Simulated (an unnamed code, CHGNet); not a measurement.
## NiAs-type CoSb: properties by level of theory

```
level (code)        lattice constant a (Å)  c axis length (Å)
------------------  ----------------------  -----------------
CHGNet 0.3.0                         3.972              5.091
LDA (unnamed code)                         3.789              5.081
PBE (unnamed code)                         3.881              5.194
rVV10 (unnamed code)                       3.918              5.240
r²SCAN-D4 (unnamed code)                   3.834              5.137
```

The unnamed code's density-functional and Hartree–Fock values are scalar-relativistic unless marked +SOC, with PAW data made under PBE.

The crystal itself was run without spin with LDA, PBE, rVV10, r²SCAN-D4; a magnetic state was not tried in these runs.

Computed values are for the static lattice.

The unnamed code is an electronic-structure program.
